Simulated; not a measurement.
A structure of (ScAs)6/(KF)6 rock salt (001) superlattice on KF (ScAs held in this type, which need not be the stable form) off equilibrium:

```yaml
crystal:
  lattice:
    - [3.83252, 0.00000, 0.00000]
    - [0.00000, 3.83252, 0.00000]
    - [0.00000, 0.00000, 32.87700]
  atoms:
    - { symbol: Sc, position: [0.00000, 0.00000, 0.00000] }
    - { symbol: As, position: [0.50000, 0.50000, 0.00000] }
    - { symbol: Sc, position: [0.50000, 0.50000, 0.08424] }
    - { symbol: As, position: [0.00000, 0.00000, 0.08424] }
    - { symbol: Sc, position: [0.00000, 0.00000, 0.16848] }
    - { symbol: As, position: [0.50000, 0.50000, 0.16848] }
    - { symbol: Sc, position: [0.50000, 0.50000, 0.25271] }
    - { symbol: As, position: [0.00000, 0.00000, 0.25271] }
    - { symbol: Sc, position: [0.00000, 0.00000, 0.33695] }
    - { symbol: As, position: [0.50000, 0.50000, 0.33695] }
    - { symbol: Sc, position: [0.50000, 0.50000, 0.42119] }
    - { symbol: As, position: [0.00000, 0.00000, 0.42119] }
    - { symbol: K, position: [0.00000, 0.00000, 0.50452] }
    - { symbol: F, position: [0.50000, 0.50000, 0.50452] }
    - { symbol: K, position: [0.50000, 0.50000, 0.58695] }
    - { symbol: F, position: [0.00000, 0.00000, 0.58695] }
    - { symbol: K, position: [0.00000, 0.00000, 0.66938] }
    - { symbol: F, position: [0.50000, 0.50000, 0.66938] }
    - { symbol: K, position: [0.50000, 0.50000, 0.75181] }
    - { symbol: F, position: [0.00000, 0.00000, 0.75181] }
    - { symbol: K, position: [0.00000, 0.00000, 0.83424] }
    - { symbol: F, position: [0.50000, 0.50000, 0.83424] }
    - { symbol: K, position: [0.50000, 0.50000, 0.91667] }
    - { symbol: F, position: [0.00000, 0.00000, 0.91667] }
```

All values below come from PBE (plane waves to 420 eV, PAW). Spin–orbit coupling is left out. Its k-point mesh 10×10×1, Fermi–Dirac width 0.05 eV.

Problem. What forces act on the atoms (eV/Å, in the order given), and what is the pressure?

Solution. 
```tsv
atom	Fx	Fy	Fz
Sc1	0.000	0.000	0.112
As2	0.000	0.000	1.220
Sc3	0.000	0.000	0.080
As4	0.000	0.000	-0.138
Sc5	0.000	0.000	0.014
As6	0.000	0.000	-0.007
Sc7	0.000	0.000	-0.014
As8	0.000	0.000	0.007
Sc9	0.000	0.000	-0.080
As10	0.000	0.000	0.138
Sc11	0.000	0.000	-0.112
As12	0.000	0.000	-1.220
K13	0.000	0.000	1.739
F14	0.000	0.000	-0.605
K15	0.000	0.000	0.014
F16	0.000	0.000	0.044
K17	0.000	0.000	0.000
F18	0.000	0.000	-0.003
K19	0.000	0.000	0.000
F20	0.000	0.000	0.003
K21	0.000	0.000	-0.014
F22	0.000	0.000	-0.044
K23	0.000	0.000	-1.739
F24	0.000	0.000	0.605
```

Pressure: 1.15 GPa.
